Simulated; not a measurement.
Data:

```xyz
3
Lattice="3.0845 -0.0347 -0.0506 -1.5723 2.7226 0.0437 -0.0805 0.0337 4.8635" Properties=species:S:1:pos:R:3 pbc="T T T"
Ta    -0.0177     1.8031     1.2440
Ta     1.4495     0.9185     3.6125
C      0.0000     0.0000     0.0000
```

No spin polarisation.

Level of theory: PBEsol, no SOC. Settings: 21×21×12 k-points, 0.1 eV Fermi–Dirac smearing.

Q: Predict the band gap.

A: Zero.

Q: What is the computed stress (xx, yy, zz, yz, xz, xy; compression positive)?

A: (2.8, -2.6, 5.7, -2.9, 3.6, 1.9) GPa.

The cells carry an imposed strain or load. Stability against distortions was not tested. The final runs are not spin-polarised. The cell was made from Ta2C (space group P-3m1, No. 164) by this change: strain tensor (xx, yy, zz, yz, xz, xy) = (−0.35, +0.92, −1.18, +0.69, −1.64, −1.12) %.
